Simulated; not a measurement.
A junction of Si and GaP (zinc blende or diamond type) with the (110) plane, the lattice of Si, an extra in-plane strain of +3 %, plain interfaces has a valence offset of -0.46 eV and a conduction offset of +0.59 eV (GaP less Si; cell of 7/7 layers).

Plane-wave PAW runs of the program at 420 eV without spin–orbit coupling: superlattices relaxed at PBE give the line-up of the potential, and HSE06 the edges of the strained bulks, on coarser meshes and at the points of PBE's edges. Conduction edges are the lowest valleys, and lattices are PBE's, which mostly lie over measured ones. Materials are held in the type named, stable or not, and perovskites are cubic and untilted by symmetry.

The pair is picked from cases where an offset moves by 0.05 eV or more; larger jumps than 0.2 eV per 1 % of strain, or 0.6 eV, are left out as doubtful line-ups.

Question: How do they change on going to an extra in-plane strain of 0 %, all else kept?

Answer: The valence offset moves by +0.07 eV to -0.39 eV, and the conduction offset moves by +0.12 eV to +0.71 eV.
